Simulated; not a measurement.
zinc blende MgTe, (001) cell, strained to CdTe (MgTe held in this type, which need not be the stable form; held in plane at the lattice of CdTe): strain +1.66 and +1.66 % in plane, -2.27 % along the normal after relaxing.

```
CELL_PARAMETERS angstrom
      4.67978     0.00000     0.00000
      0.00000     4.67978     0.00000
      0.00000     0.00000     6.36193
ATOMIC_POSITIONS crystal
  Mg 0.00000 0.00000 0.00000
  Te 0.50000 0.00000 0.25000
  Mg 0.50000 0.50000 0.50000
  Te 0.00000 0.50000 0.75000
```

Levels used, each named beside its values: PBE (plane waves to 420 eV, PAW); PBE with spin-orbit coupling (plane waves to 420 eV, PAW); HSE06 (plane waves to 420 eV, PAW); HSE06 with spin-orbit coupling (plane waves to 420 eV, PAW). Geometries and values that name no level are of the first. Values not marked SOC have no spin–orbit coupling. Its k-point mesh 7×7×5, Fermi–Dirac width 0.01 eV. HSE06 ran on meshes of its own (4×4×3); its edges and gaps are taken over the mesh and over extra points off it, mostly where PBE has its edges.

All levels ran on one geometry.

```csv
level,mesh,gap (eV),valence edge over the mean potential (eV),conduction edge (eV)
PBE,7×7×5,2.21,-0.41,1.80
HSE06,4×4×3,3.05,-0.94,2.11
PBE+SOC,7×7×5,1.98,-0.18,1.80
HSE06+SOC,4×4×3,2.79,-0.68,2.11
```
